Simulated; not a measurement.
Start from CuI in the wurtzite structure (space group P6_3mc, No. 186; a = 4.1870 Å, c = 6.8978 Å).

Perturbation: cell and atoms relaxed at a pressure of 3 GPa.

Levels (PAW): PBEsol (420 eV, spin-orbit coupling left out); PBEsol+SOC (420 eV, spin-orbit coupling included).

The geometry is relaxed with PBEsol.

| Quantity | Value |
|---|---|
| PBEsol electron mass | 0.13 mₑ along c, 0.16 mₑ across (at Γ) |
| PBEsol band gap | 1.38 eV |
| PBEsol gap character | direct at Γ |

Q: How does going to PBEsol+SOC change the electron mass, band gap and gap character?

A: The electron mass becomes 0.13 mₑ along c, 0.15 mₑ across (at Γ) (PBEsol: 0.13 mₑ along c, 0.16 mₑ across (at Γ)); the band gap shrinks by 0.19 eV (1.38 eV → 1.19 eV); the gap character remains direct at Γ.

Single points use the geometry relaxed with PBEsol. The spin-orbit shifts are approximate. Spin-orbit coupling, missing from the scalar runs, can matter with I. Load acts through the strain it causes; cell and atoms are relaxed under it. Effective masses come from finite differences of ±0.01 Å⁻¹. No phonon test of stability was made. Tetrahedral semiconductors of this kind turn to denser phases somewhere between about 1 and 50 GPa; those were not computed, so compressed cells here can lie past the real transition. The runs without spin-orbit coupling are not spin-polarised. This is not the structure that CuI has at room temperature and ambient pressure.
